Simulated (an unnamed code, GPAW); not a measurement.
An unnamed-code input for a self-consistent single point of TiIn (P4/mmm, 2 atoms in the cell) (DFT, LDA (PW92), plane waves, PAW files made with PBE):

Unnamed-code input:
```yaml
# TiIn
crystal:
  lattice:
    - [2.963511, 0.000000, 0.000000]
    - [0.000000, 2.963511, 0.000000]
    - [0.000000, 0.000000, 4.239304]
  atoms:
    - { symbol: Ti, position_ang: [1.481756, 1.481756, 2.119652] }
    - { symbol: In, position_ang: [0.000000, 0.000000, 0.000000] }
kpoints:
  mp_grid:
    grid: [15, 15, 10]
hamiltonian:
  xc: lda
  pseudopotentials:
    paw: { folder: ./paw }
    kind: paw
scf:
  occupations:
    method: fermi_dirac
    width: 0.0073 Ry
output:
  forces: true
  eigenvalues: true
  stress: true
```

Question: Translate this input to GPAW.

Answer: This is the input that was run; spellings and numerical settings could be chosen otherwise.

```python
from ase import Atoms
from ase.units import GPa
from gpaw import GPAW

atoms = Atoms(['Ti', 'In'],
              cell=[[2.963511, 0.000000, 0.000000],
                    [0.000000, 2.963511, 0.000000],
                    [0.000000, 0.000000, 4.239304]],
              scaled_positions=[[0.500000, 0.500000, 0.500000],
                                [0.000000, 0.000000, 0.000000]],
              pbc=True)

calc = GPAW(mode={'name': 'pw', 'ecut': 850},
            xc='LDA',
            kpts={'size': (15, 15, 10), 'gamma': True},
            occupations={'name': 'fermi-dirac', 'width': 0.1},
            nbands=-8,
            convergence={'density': 1e-05, 'energy': 1e-05},
            symmetry={'symmorphic': False, 'tolerance': 0.0005},
            maxiter=120,
            txt='-')

atoms.calc = calc

energy = atoms.get_potential_energy()
print('Energy (eV):', round(energy, 6))
forces = atoms.get_forces()
print('Forces (eV/Ang):')
print(forces.round(5))
stress = atoms.get_stress()
print('Stress (GPa, Voigt):', (stress / GPa).round(4))
```

Basis, cutoffs, solver keys and any potentials are the target program's own. This input uses DFT LDA (Perdew-Wang 92), plane waves, GPAW PAW datasets LDA (gpaw-data 1.0.1). LDA parametrisations can differ slightly between programs. The width in Ry is rounded to four decimals. Both were run: pressure -4.79 GPa in the unnamed code and -4.99 in GPAW. The unnamed code's pressure is the one without its finite-basis correction.

On GPAW: the starting cell comes from a database of computed structures (which also holds hypothetical and non-ambient phases and stackings), without a prior relaxation at this level. Its lattice was rescaled by a random factor within 2.5 % of one. Spin polarisation is off. With a pressure of about -5 GPa the cell is away from its equilibrium volume at this level.

On the unnamed code: the starting cell comes from a database of computed structures (which also holds hypothetical and non-ambient phases and stackings), without a prior relaxation at this level. Its lattice was rescaled by a random factor within 2.5 % of one. Spin polarisation is off. With a pressure of about -5 GPa the cell is away from its equilibrium volume at this level.
